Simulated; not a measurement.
Input for (AlN)5/(TiN)3 rock salt (001) superlattice on AlN (AlN held in this type, which need not be the stable form):

Input:
```yaml
crystal:
  lattice:
    - [2.878314786, 0.0, 0.0]
    - [0.0, 2.878314786, 0.0]
    - [0.0, 0.0, 16.741148116]
  atoms:
    - { symbol: Al, position: [0.0, 0.0, 0.0] }
    - { symbol: N, position: [0.5, 0.5, 0.0] }
    - { symbol: Al, position: [0.5, 0.5, 0.1215724] }
    - { symbol: N, position: [0.0, 0.0, 0.1215724] }
    - { symbol: Al, position: [0.0, 0.0, 0.2431448] }
    - { symbol: N, position: [0.5, 0.5, 0.2431448] }
    - { symbol: Al, position: [0.5, 0.5, 0.3647171] }
    - { symbol: N, position: [0.0, 0.0, 0.3647171] }
    - { symbol: Al, position: [0.0, 0.0, 0.4862895] }
    - { symbol: N, position: [0.5, 0.5, 0.4862895] }
    - { symbol: Ti, position: [0.5, 0.5, 0.612432] }
    - { symbol: N, position: [0.0, 0.0, 0.612432] }
    - { symbol: Ti, position: [0.0, 0.0, 0.7431448] }
    - { symbol: N, position: [0.5, 0.5, 0.7431448] }
    - { symbol: Ti, position: [0.5, 0.5, 0.8738575] }
    - { symbol: N, position: [0.0, 0.0, 0.8738575] }
basis:
  ecutwfc: 420
  ecutrho_ratio: 4
  xc_grid: 2
kpoints:
  mp_grid: { grid: [13, 13, 3] }
hamiltonian:
  xc: pbe
  dispersion: none
  pseudopotentials: { kind: paw }
scf:
  n_extra_bands: 20
  occupations: { method: fermi_dirac, width: 0.05 }
output:
  forces: true
  stress: true
relax:
  f_tol: 0.02
  max_steps: 60
  cell: { fix: [a, b, angles], stress_tol: 0.08 }
```

The numbers are results of PBE (plane waves to 420 eV, PAW), not measurements. No spin–orbit coupling; the runs are not spin-polarised. Its k-point mesh 13×13×3, Fermi–Dirac width 0.05 eV.

What does the end of the output print (band table and long remarks left out, numbers rounded to eight decimals)?


```
SCF converged after 6 iterations
Free energy (F): -13280.193430 eV
Harris-Foulkes:  -13280.193430 eV  (|F-HF|=2.64e-10)
Internal energy: -13280.176917 eV  (E = F + TS)
E sigma→0 (E₀):  -13280.185173 eV
Entropy (-TS):   -0.016512 eV (-1.032 meV/atom)
Fermi energy:    14.753363 eV
--- Per-component energies (eV) ---
  E_band       = -128.801334
  E_kinetic    = 2041.109292
  E_local      = -11364.962140  (includes V_loc(G=0)·N_el)
  E_nonlocal   = 425.099716
  E_hartree    = 5304.308497
  E_xc         = -996.914656
  E_vxc        = -1156.124759  (∫ρ·V_xc dr)
  E_paw        = -6497.263553  (= ΣΔE_a)
  E_vpaw       = -682.543359  (= ΣTr[D̂ρ^β])
  E_aug_tail   = 0.001149  (compensation charges beyond the density's cutoff)
  E_ewald      = -2191.555224
  E_smearing   = -0.016512  (= −TS)
  E_closure    = 0.000000  (closes the sum)
  Σ components = -13280.193430   (vs F -13280.193430, Δ=0.00e0)
--- Forces (eV/Å), atoms counted from 1 ---
  atom   1  Al     0.00000000     0.00000000     0.00135521
  atom   2  N      0.00000000     0.00000000     0.00245781
  atom   3  Al     0.00000000     0.00000000    -0.00004971
  atom   4  N      0.00000000     0.00000000    -0.00049196
  atom   5  Al     0.00000000    0.00000000     0.00000000
  atom   6  N      0.00000000    0.00000000     0.00000000
  atom   7  Al     0.00000000     0.00000000     0.00004971
  atom   8  N      0.00000000     0.00000000     0.00049196
  atom   9  Al     0.00000000     0.00000000    -0.00135521
  atom  10  N      0.00000000     0.00000000    -0.00245781
  atom  11  Ti     0.00000000     0.00000000     0.00334401
  atom  12  N      0.00000000     0.00000000     0.00058976
  atom  13  Ti    0.00000000     0.00000000     0.00000000
  atom  14  N      0.00000000     0.00000000     0.00000000
  atom  15  Ti     0.00000000     0.00000000    -0.00334401
  atom  16  N      0.00000000     0.00000000    -0.00058976
  max |Σ_I F_I| component: 3.25e-19 eV/Å
--- Stress (GPa, compression-positive) ---
       12.102187       0.000000       0.000000
        0.000000      12.102187       0.000000
        0.000000       0.000000       0.046912
  P = ⅓ Tr σ = 8.0838 GPa (80.838 kbar)
--- Relaxed structure (7 steps of the walk, 6 accepted, 1 SCFs on fresh bases) ---
  F+E_penalty+E_count = -13280.19342953 eV   max|allowed force component| = 3.344e-3 eV/Å   (the final SCF, on the basis selected at the relaxed cell)
  cell:  # Å, volume = 138.9536 Å³
    - [2.87831479, 0.0, 0.0]
    - [0.0, 2.87831479, 0.0]
    - [0.0, 0.0, 16.77231762]
  atoms:
    - { symbol: Al, position: [0.0, 0.0, 0.00019982] }
    - { symbol: N, position: [0.5, 0.5, 0.00032984] }
    - { symbol: Al, position: [0.5, 0.5, 0.12177191] }
    - { symbol: N, position: [0.0, 0.0, 0.12178728] }
    - { symbol: Al, position: [0.0, 0.0, 0.24314476] }
    - { symbol: N, position: [0.5, 0.5, 0.24314476] }
    - { symbol: Al, position: [0.5, 0.5, 0.36451762] }
    - { symbol: N, position: [0.0, 0.0, 0.36450224] }
    - { symbol: Al, position: [0.0, 0.0, 0.48608971] }
    - { symbol: N, position: [0.5, 0.5, 0.48595968] }
    - { symbol: Ti, position: [0.5, 0.5, 0.61991123] }
    - { symbol: N, position: [0.0, 0.0, 0.60988105] }
    - { symbol: Ti, position: [0.0, 0.0, 0.74314476] }
    - { symbol: N, position: [0.5, 0.5, 0.74314476] }
    - { symbol: Ti, position: [0.5, 0.5, 0.86637830] }
    - { symbol: N, position: [0.0, 0.0, 0.87640847] }
```

Cost: very roughly 5 core-minutes.
